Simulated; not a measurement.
This input is the reference run, a 12-atom supercell of Mo in the bcc (W type) structure (space group Im-3m, No. 229) at its relaxed geometry, computed with PBEsol, no spin-orbit coupling:

Input:
```yaml
crystal:
  lattice:
    - [-3.1295658446, 3.1295658446, 3.1295658446]
    - [3.1295658446, -3.1295658446, 3.1295658446]
    - [4.6943487669, 4.6943487669, -1.5647829223]
  atoms:
    - { symbol: Mo, position: [0, 0, 0] }
    - { symbol: Mo, position: [0, 0.5, 0] }
    - { symbol: Mo, position: [0.5, 0, 1] }
    - { symbol: Mo, position: [0.5, 0.5, 0] }
    - { symbol: Mo, position: [0.3333333333, 0.3333333333, 0.3333333333] }
    - { symbol: Mo, position: [0.1666666667, 0.1666666667, 0.6666666667] }
    - { symbol: Mo, position: [0.3333333333, 0.8333333333, 0.3333333333] }
    - { symbol: Mo, position: [0.1666666667, 0.6666666667, 0.6666666667] }
    - { symbol: Mo, position: [0.8333333333, 0.3333333333, 0.3333333333] }
    - { symbol: Mo, position: [0.6666666667, 0.1666666667, 0.6666666667] }
    - { symbol: Mo, position: [0.8333333333, 0.8333333333, 0.3333333333] }
    - { symbol: Mo, position: [0.6666666667, 0.6666666667, 0.6666666667] }
basis: { ecutwfc: 420, ecutrho_ratio: 4, xc_grid: 2, fft_grid_basis: typed }
kpoints: { mp_grid: { grid: [7, 7, 5] } }
hamiltonian:
  xc: pbesol
  dispersion: none
  pseudopotentials: { kind: paw }
scf: { occupations: { method: fermi_dirac, width: 0.05 }, convergence: { dr2_threshold: 0.0000000012 } }
output: { forces: true, stress: true }
checkpoint: { write: state.ck, write_every: 1000 }
```

### Question
Write the input for this change: a neutral Li interstitial (started 1.58 Å from the nearest host atom), started at a general position without symmetry, atoms relaxed at fixed cell.

### Answer
Input:
```yaml
crystal:
  lattice:
    - [-3.1295658446, 3.1295658446, 3.1295658446]
    - [3.1295658446, -3.1295658446, 3.1295658446]
    - [4.6943487669, 4.6943487669, -1.5647829223]
  atoms:
    - { symbol: Mo, position: [0, 0, 0] }
    - { symbol: Mo, position: [0, 0.5, 0] }
    - { symbol: Mo, position: [0.5, 0, 1] }
    - { symbol: Mo, position: [0.5, 0.5, 0] }
    - { symbol: Mo, position: [0.3333333333, 0.3333333333, 0.3333333333] }
    - { symbol: Mo, position: [0.1666666667, 0.1666666667, 0.6666666667] }
    - { symbol: Mo, position: [0.3333333333, 0.8333333333, 0.3333333333] }
    - { symbol: Mo, position: [0.1666666667, 0.6666666667, 0.6666666667] }
    - { symbol: Mo, position: [0.8333333333, 0.3333333333, 0.3333333333] }
    - { symbol: Mo, position: [0.6666666667, 0.1666666667, 0.6666666667] }
    - { symbol: Mo, position: [0.8333333333, 0.8333333333, 0.3333333333] }
    - { symbol: Mo, position: [0.6666666667, 0.6666666667, 0.6666666667] }
    - { symbol: Li, position: [0, 0.0833333333, 0.25] }
basis: { ecutwfc: 420, ecutrho_ratio: 4, xc_grid: 2, fft_grid_basis: typed }
kpoints: { mp_grid: { grid: [7, 7, 5] } }
hamiltonian:
  xc: pbesol
  dispersion: none
  pseudopotentials: { kind: paw }
scf: { occupations: { method: fermi_dirac, width: 0.05 }, convergence: { dr2_threshold: 0.0000000013 } }
relax: { f_tol: 0.02, max_steps: 45 }
output: { forces: true, stress: true }
checkpoint: { write: state.ck, write_every: 1000 }
```
This is the input that was run; other choices of cell and start would serve too.

The cell is small, so the values are those of an ordered compound at a high defect concentration; dilute-limit values will differ. The defect started at a general position (space group P1) and relaxed to a structure of space group C2/m; other starts may end in other sites. The final runs are not spin-polarised. The defect cell is not spin-polarised.
